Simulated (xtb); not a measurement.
xtb 6.7.1, GFN2-xTB: Cr(NH)(NMe)(OH)(SH) (C[N]=[Cr](=[NH])([OH])[SH]), 12 atoms. The geometry is a generated start, not checked to be a minimum at this level.

```yaml
method: GFN2-xTB
"--acc": 1 (default)
"--etemp (K)": 300 (default)
detailed input (--input): "none: ANC optimiser, Lindh (1995) Hessian, microcycle=20, maxdispl=1.0, hlow=0.01 (default)"
basis_functions: 42
valence_electrons: 38
```

```xyz
12

Cr     0.2796    -0.0683     0.8036
N      1.2262    -1.3872     0.9924
H      1.8895    -2.1499     1.0451
N     -0.1715     0.1306    -0.7664
C     -0.2641     0.1116    -2.1561
H     -1.2159     0.5417    -2.4936
H      0.5445     0.7242    -2.5767
H     -0.1697    -0.9091    -2.5484
O      0.6116     1.3992     1.5979
H      0.9235     2.2454     1.9120
S     -1.6166    -0.9184     1.8838
H     -2.0371     0.2803     2.3064
```

Charge 0 and multiplicity 1 are set for this test and not shown to be the ground state.

The structure is relaxed from this start with --opt LEVEL for the levels crude, sloppy, loose, lax, normal, tight, vtight, extreme, once each. Up to the end of the extreme run atoms move by at most 1.5 Å along an axis.

**Question.** Which level is enough to come within 5 meV of the tightest end point?

**Answer.** tight: 95 cycles against 112, ending 0.36 meV above.

| level | cycles | energy above the extreme run (meV) | gradient norm (eV/Å) |
|---|---|---|---|
| crude | 1 | 130 | 0.22 |
| sloppy | 1 | 130 | 0.22 |
| loose | 16 | 10 | 0.13 |
| lax | 19 | 8.5 | 0.086 |
| normal | 28 | 6.5 | 0.053 |
| tight | 95 | 0.36 | 0.016 |
| vtight | 112 | under 0.01 | 0.0028 |
| extreme | 112 | — | 0.0028 |
